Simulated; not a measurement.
**MgO: tensor shear ε_xy = +0.86 %**

Consider MgO in the rock salt structure (space group Fm-3m, No. 225; a = 4.2537 Å). Axes: x, y, z lie along the cube axes.

One thing is altered: a pure shear with ε_xy = ε_yx = 0.0086, atoms relaxed at fixed cell.

All numbers come from PBE, spin-orbit coupling left out. Γ-centred 13×13×13 mesh, Fermi–Dirac width 0.05 eV.

The volume per atom stays 9.62 Å³ and the space group goes from Fm-3m (No. 225) to Immm (No. 71). The energy goes up by 1.3 meV/atom and the pressure (mean of the normal stresses, compression positive) stays essentially unchanged (0.01 GPa against 0.02 GPa). The band gap falls by 0.07 eV to 4.39 eV and the gap character is still direct at Γ. The electron mass stays 0.34 mₑ (at Γ) and the valence-band top at Γ (three highest levels, from the VBM) becomes 0.00, -0.06, -0.13 eV (base: 0.00, 0.00, 0.00 eV). The stress (xx, yy, zz, yz, xz, xy; compression positive) is (0.04, 0.04, -0.02, 0.00, 0.00, -2.43) GPa.

Final structure:

```
MgO
1.0
    0.01829     2.12687     2.12687
    2.12687     0.01829     2.12687
    2.14516     2.14516     0.00000
Mg O
1 1
Direct
  0.00000   0.00000   0.00000
  0.50000   0.50000   0.50000
```

The cells carry an imposed strain or load. Masses are band curvatures over ±0.01 Å⁻¹ around the edge. No phonon test of stability was made. k-point labels follow each cell's own Brillouin zone.
